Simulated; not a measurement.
**A computed series for VBiO4: pressure series**

Take VBiO₄ (space group I4_1/a, No. 88; a = 5.121 Å, c = 11.623 Å) as the base.

Cell and atoms are relaxed at each pressure.

Level of theory: r2SCAN, PAW, 500 eV (no SOC), earlier PAW set.

Notes on the quantities. enthalpy: H = E + PV relative to the base's energy.

```tsv
variant	lattice parameter a	enthalpy
base	512.1 pm	–
pressure −2 GPa	514.2 pm	-0.16 eV/atom
pressure −1 GPa	513.2 pm	-0.08 eV/atom
pressure 0.9 GPa	511.2 pm	+0.07 eV/atom
pressure 2.1 GPa	?	+0.17 eV/atom
```

Question: Some entries are withheld; estimate them.

Answer: 
- pressure 2.1 GPa, lattice parameter a: 510.0 pm

Load acts through the strain it causes; cell and atoms are relaxed under it. Stability against distortions was not tested. Starting moments died away, wholly or in part, for the base; another magnetic solution may exist. The final runs are not spin-polarised.
